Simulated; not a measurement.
A geometry from early in the relaxation of a constructed model of the (111) surface of fcc Au, a layer of V in place of the third plane (bottom of the slab: a bare face, its two planes held).

```xyz
6
Lattice="2.9396 0.0000 0.0000 -1.4698 2.5458 0.0000 0.0000 0.0000 28.5000" Properties=species:S:1:pos:R:3 pbc="T T T"
Au     0.0000     1.6972     8.1476
Au     1.4698     0.8486    10.5478
Au     0.0000     0.0000    13.1277
V      0.0000     1.6972    15.4553
Au     1.4698     0.8486    17.7575
Au     0.0000     0.0000    20.3104
```

Slab: 6 atoms, 12.2 Å thick at the start; k 15x15x1, smearing 0.1 eV, dipole-corrected; one frame; start symmetry kept, larger cells not searched; spin-polarised, no spin-orbit, no U.

Question: Which of the free atoms feel forces over three tenths of the largest with PBE, and what are they? Held atoms (counted from 1): 1, 2.

Answer: 

```
atom  Fx (eV/Å)    Fy     Fz
----  ---------  ----  -----
Au5        0.00  0.00  -0.47
Au3        0.00  0.00   0.39
Au6        0.00  0.00  -0.26
```
